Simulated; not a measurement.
# A computed series for MoSe2: response to strain

The parent structure is MoSe2 in the 2H-MoS2 type structure (space group P6_3/mmc, No. 194; a = 3.2277 Å, c = 12.3457 Å; layered, stacked along the Cartesian z axis). Axes: x lies along a and z along c of the hexagonal cell.

Strains are applied to the cell and any free atomic positions relax.

Levels (PAW, earlier PAW set): PBEsol-D3(BJ) (420 eV, no SOC); r2SCAN (500 eV, without spin-orbit coupling); HSE06 (420 eV, no spin-orbit coupling); PBEsol+SOC (420 eV, noncollinear with spin-orbit coupling).

Band gaps by level, all at the geometries relaxed with PBEsol-D3(BJ):

| case | PBEsol-D3(BJ) | r2SCAN | HSE06 | PBEsol+SOC |
|---|---|---|---|---|
| base | 0.54 eV | 0.69 eV | 1.02 eV | 0.53 eV |
| isotropic strain +1.34 % | 0.62 eV | 0.77 eV | 1.13 eV | 0.61 eV |
| isotropic strain +3.28 % | 0.72 eV | 0.86 eV | 1.24 eV | 0.71 eV |
| uniaxial strain ε_zz = +4.87 % | 0.83 eV | 0.99 eV | 1.36 eV | 0.82 eV |

Single points use the geometry relaxed with PBEsol-D3(BJ). The hybrid gap comes from the SCF mesh plus the semilocal run's edge points and a few special points and is an upper bound. The spin-orbit shifts are approximate. Whether these cells are dynamically stable was not tested.
